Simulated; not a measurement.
Input:

```xyz
6
Lattice="3.5940 0.0267 0.0243 0.0267 3.5994 -0.0121 0.0355 -0.0176 5.3085" Properties=species:S:1:pos:R:3 pbc="T T T"
Hf    -0.0226    -0.0125     0.0003
Hf     1.8507     1.8167     2.6601
O      0.0144     1.7938     1.0075
O      0.0413     1.7907     3.6629
O      1.8137     0.0105     1.6529
O      1.8223    -0.0042     4.3060
```

No spin polarisation.

Level of theory: PBE/PAW, scalar-relativistic without spin-orbit coupling. Settings: 9×9×6 k-points, 0.05 eV Fermi–Dirac smearing.

### Question
Predict the space group, stress, gap character and smallest direct gap.

### Answer
- Space group = P-1 (No. 2)
- Stress (xx, yy, zz, yz, xz, xy; compression positive) = (1.00, 0.73, -1.69, -0.05, 0.04, -2.35) GPa
- Gap character = indirect, X → Γ
- Smallest direct gap = 4.70 eV

Spin-orbit coupling, missing from the scalar runs, can matter with Hf. The cells carry an imposed strain or load. Stability against distortions was not tested. The cell was made from HfO₂ (space group P4_2/nmc, No. 137) by this change: strain tensor (xx, yy, zz, yz, xz, xy) = (−0.29, −0.14, +0.84, −0.34, +0.68, +0.74) %. This is not the structure that HfO2 has at room temperature and ambient pressure.
